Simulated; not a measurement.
**Step by step: energy of one form of BP over another**

This concerns the energy of one form of BP over another. The value is E(A) − E(B), in meV per atom.

A: BP (P6₃/mmc), 4 atoms in the cell; this is a structure built by hand that this text hasn't matched to a measured one.
```
CELL_PARAMETERS angstrom
      3.19997     0.00000     0.00000
     -1.59999     2.77126     0.00000
      0.00000     0.00000     7.60908
ATOMIC_POSITIONS crystal
  B  0.33333 0.66667 0.25000
  P  0.66667 0.33333 0.25000
  P  0.33333 0.66667 0.75000
  B  0.66667 0.33333 0.75000
```

B: BP (zinc blende, F-43m), 2 atoms in the cell. Conventional cell: a = 4.5074 Å, b = 4.5074 Å, c = 4.5074 Å, α = 90.00°, β = 90.00°, γ = 90.00°.

Setting: static, neutral cells (PAW) whose structures rest at the PBE+D3(BJ) level. The program runs with its default PAW set. Other levels take these structures. The lattices are those relaxed with PBE+D3(BJ), so at other levels the solids can be strained, which adds to the spread. A dispersion term (D3(BJ), or D4 for r2SCAN) was computed beside these levels and is taken off wherever the name lacks it. No phonons were computed, so the higher form may be unstable once its symmetry is let go.

Total energies of the cells in eV, at zero smearing width. They compare only within one column; the weights balance every element.

```
cell                 atoms  weight          PBE          LDA
-------------------  -----  ------  -----------  -----------
A: BP (P6₃/mmc)          4      +1  -1823.27519  -1751.26253
B: BP (zinc blende)      2      −2   -912.43837   -876.63643
```

PBE: (-1823.27519) − 2 × (-912.43837) = 1.602 eV; dividing by 4 atoms gives 400 meV/atom.

LDA: (-1751.26253) − 2 × (-876.63643) = 2.010 eV; dividing by 4 atoms gives 503 meV/atom.

What follows from the PBE value: Against the thermal energy at 300 K, k_BT = 25.9 meV, the difference of 400.4 meV per atom is 15 k_BT. To turn the order at 1000 K, where k_BT = 86.2 meV, the higher one would need 4.6 k_B per atom more entropy.
